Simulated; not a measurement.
A structure of (PbTe)7/(SnTe)7 rock salt (110) superlattice on SnTe off equilibrium:

```yaml
crystal:
  lattice:
    - [4.53255, 0.00000, 0.00000]
    - [0.00000, 6.41000, 0.00000]
    - [0.00000, 0.00000, 32.35897]
  atoms:
    - { symbol: Pb, position: [0.00000, 0.00000, 0.00000] }
    - { symbol: Te, position: [0.00000, 0.50000, 0.00000] }
    - { symbol: Pb, position: [0.50000, 0.50000, 0.07282] }
    - { symbol: Te, position: [0.50000, 0.00000, 0.07282] }
    - { symbol: Pb, position: [0.00000, 0.00000, 0.14564] }
    - { symbol: Te, position: [0.00000, 0.50000, 0.14564] }
    - { symbol: Pb, position: [0.50000, 0.50000, 0.21846] }
    - { symbol: Te, position: [0.50000, 0.00000, 0.21846] }
    - { symbol: Pb, position: [0.00000, 0.00000, 0.29129] }
    - { symbol: Te, position: [0.00000, 0.50000, 0.29129] }
    - { symbol: Pb, position: [0.50000, 0.50000, 0.36411] }
    - { symbol: Te, position: [0.50000, 0.00000, 0.36411] }
    - { symbol: Pb, position: [0.00000, 0.00000, 0.43693] }
    - { symbol: Te, position: [0.00000, 0.50000, 0.43693] }
    - { symbol: Sn, position: [0.50000, 0.50000, 0.50836] }
    - { symbol: Te, position: [0.50000, 0.00000, 0.50836] }
    - { symbol: Sn, position: [0.00000, 0.00000, 0.57839] }
    - { symbol: Te, position: [0.00000, 0.50000, 0.57839] }
    - { symbol: Sn, position: [0.50000, 0.50000, 0.64843] }
    - { symbol: Te, position: [0.50000, 0.00000, 0.64843] }
    - { symbol: Sn, position: [0.00000, 0.00000, 0.71846] }
    - { symbol: Te, position: [0.00000, 0.50000, 0.71846] }
    - { symbol: Sn, position: [0.50000, 0.50000, 0.78850] }
    - { symbol: Te, position: [0.50000, 0.00000, 0.78850] }
    - { symbol: Sn, position: [0.00000, 0.00000, 0.85854] }
    - { symbol: Te, position: [0.00000, 0.50000, 0.85854] }
    - { symbol: Sn, position: [0.50000, 0.50000, 0.92857] }
    - { symbol: Te, position: [0.50000, 0.00000, 0.92857] }
```

Computed with PBE (plane waves to 420 eV, PAW). Spin–orbit coupling is left out. Its k-point mesh 7×5×1, Fermi–Dirac width 0.01 eV.

Q: What forces act on the atoms (eV/Å, in the order given), and what is the pressure?

A: 
| atom | Fx | Fy | Fz |
|---|---|---|---|
| Pb1 | 0.000 | 0.000 | 0.105 |
| Te2 | 0.000 | 0.000 | -0.146 |
| Pb3 | 0.000 | 0.000 | 0.020 |
| Te4 | 0.000 | 0.000 | 0.011 |
| Pb5 | 0.000 | 0.000 | 0.002 |
| Te6 | 0.000 | 0.000 | -0.006 |
| Pb7 | 0.000 | 0.000 | 0.000 |
| Te8 | 0.000 | 0.000 | 0.000 |
| Pb9 | 0.000 | 0.000 | -0.002 |
| Te10 | 0.000 | 0.000 | 0.006 |
| Pb11 | 0.000 | 0.000 | -0.020 |
| Te12 | 0.000 | 0.000 | -0.011 |
| Pb13 | 0.000 | 0.000 | -0.105 |
| Te14 | 0.000 | 0.000 | 0.146 |
| Sn15 | 0.000 | 0.000 | -0.090 |
| Te16 | 0.000 | 0.000 | 0.153 |
| Sn17 | 0.000 | 0.000 | -0.012 |
| Te18 | 0.000 | 0.000 | -0.014 |
| Sn19 | 0.000 | 0.000 | -0.001 |
| Te20 | 0.000 | 0.000 | 0.004 |
| Sn21 | 0.000 | 0.000 | 0.000 |
| Te22 | 0.000 | 0.000 | 0.000 |
| Sn23 | 0.000 | 0.000 | 0.001 |
| Te24 | 0.000 | 0.000 | -0.004 |
| Sn25 | 0.000 | 0.000 | 0.012 |
| Te26 | 0.000 | 0.000 | 0.014 |
| Sn27 | 0.000 | 0.000 | 0.090 |
| Te28 | 0.000 | 0.000 | -0.153 |

Pressure: 0.76 GPa.
